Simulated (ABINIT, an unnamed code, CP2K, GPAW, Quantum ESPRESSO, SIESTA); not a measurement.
CdSe (P6_3mc, 8 atoms in the cell) computed with different codes at matched settings

Self-consistent single point.

```yaml
crystal:
  lattice:
    - [4.36315, 0.00000, 0.00000]
    - [-2.18157, 3.77860, 0.00000]
    - [0.00000, 0.00000, 14.28382]
  atoms:
    - { symbol: Cd, position: [0.00000, 0.00000, 0.00000] }
    - { symbol: Cd, position: [0.00000, 0.00000, 0.50000] }
    - { symbol: Cd, position: [0.66667, 0.33333, 0.75018] }
    - { symbol: Cd, position: [0.33333, 0.66667, 0.25018] }
    - { symbol: Se, position: [0.00000, 0.00000, 0.81216] }
    - { symbol: Se, position: [0.00000, 0.00000, 0.31216] }
    - { symbol: Se, position: [0.66667, 0.33333, 0.56329] }
    - { symbol: Se, position: [0.33333, 0.66667, 0.06329] }
```

All programs got the same cell, k-point mesh and kind of occupations (in the unnamed code's words: kpoints.mp_grid.grid = 4 4 1; scf.occupations.method = gaussian; scf.occupations.width = 0.136 eV); potentials, basis and cutoffs are each program's usual ones.

```
code                                                                                                                                model  pressure (GPa)  largest force (eV/Å)  gap on the mesh (eV)  k-points       cutoff
----------------  -----------------------------------------------------------------------------------------------------------------------  --------------  --------------------  --------------------  --------  -----------
unnamed                                                                                                            PBE, default PAW files            0.52                 0.090                     –         4       420 eV
CP2K                                                              PBE, GPW, DZVP-MOLOPT-SR-GTH basis, GTH-PBE potentials (GTH_POTENTIALS)            1.30                 0.095                 0.524        10  grid 500 Ry
GPAW                                                                                         PBE, GPAW PAW datasets PBE (gpaw-data 1.0.1)            0.36                 0.091                     –         4       600 eV
ABINIT                                                                                                        PBE, PAW (JTH v2.0 PBE PAW)            0.52                 0.091                 0.517         4       544 eV
SIESTA            GGA PBE, numerical atomic orbitals DZP, PseudoDojo PBE standard norm-conserving potentials (rewritten from UPF to PSML)            0.73                 0.092                 0.753        11  grid 350 Ry
Quantum ESPRESSO                                                                           PBE, GBRV 1.5 ultrasoft (PBE) pseudopotentials            0.55                 0.092                 0.498         4        40 Ry
```

Size of the force on each atom (eV/Å): Sizes of forces hide their directions.

| code | Cd1 | Cd2 | Cd3 | Cd4 | Se5 | Se6 | Se7 | Se8 |
|---|---|---|---|---|---|---|---|---|
| unnamed code | 0.019 | 0.019 | 0.005 | 0.005 | 0.090 | 0.090 | 0.066 | 0.066 |
| CP2K | 0.026 | 0.026 | 0.004 | 0.004 | 0.095 | 0.095 | 0.065 | 0.065 |
| GPAW | 0.019 | 0.019 | 0.005 | 0.005 | 0.091 | 0.091 | 0.067 | 0.067 |
| ABINIT | 0.019 | 0.019 | 0.005 | 0.005 | 0.091 | 0.091 | 0.067 | 0.067 |
| SIESTA | 0.003 | 0.003 | 0.026 | 0.026 | 0.092 | 0.092 | 0.060 | 0.060 |
| Quantum ESPRESSO | 0.020 | 0.020 | 0.005 | 0.005 | 0.092 | 0.092 | 0.067 | 0.067 |

A dash marks a value that a program does not give, or that is left out as unsure.

No gap is tabulated for the unnamed code and GPAW: it is not read from that output, or partly filled or unconverged empty levels leave it unsure.

Gaps are read on the mesh.

The spread over the programs that give each value: pressure within 0.94 GPa; largest force within 0.005 eV/Å; gap on the mesh within 0.255 eV.

The starting cell was generated: these elements placed on a structure prototype, without a prior relaxation; it need not be a known phase or ordering of this composition. On the unnamed code's run: A gap is left out here, as mesh or smearing make it unsure.

Problem. Why do the programs differ, and what cannot be compared?

Solution. Differences of this kind can come from the potentials, where these differ, and from what each basis and cutoff leave unconverged. The valence holds different numbers of electrons (unnamed code 144, CP2K 72, GPAW 72, ABINIT 72, SIESTA 144, Quantum ESPRESSO 72). The zero of total energies and Fermi levels follows the potentials and each program's conventions, so they are not compared here. CP2K and SIESTA use small atom-centred bases, whose incompleteness enters pressures, forces and empty levels differently from a plane-wave cutoff. The unnamed code's pressure is given at a fixed set of plane waves, as the other plane-wave codes print theirs; with its correction for the finite basis it is 0.55 GPa. The programs reduce the same mesh by symmetry to different extents, which changes the work and not the result. In the gap, SIESTA (by 0.245) lies more than 0.12 eV from the median of the plane-wave programs.

The shared mesh is coarse (it stands for a supercell whose shortest vector is 14 Å), so the values are not converged in it.

Left out of this page: Elk (not drawn, or without a comparable value); FLEUR (stopped by limits of time or memory).

Keys are those of the unnamed code.
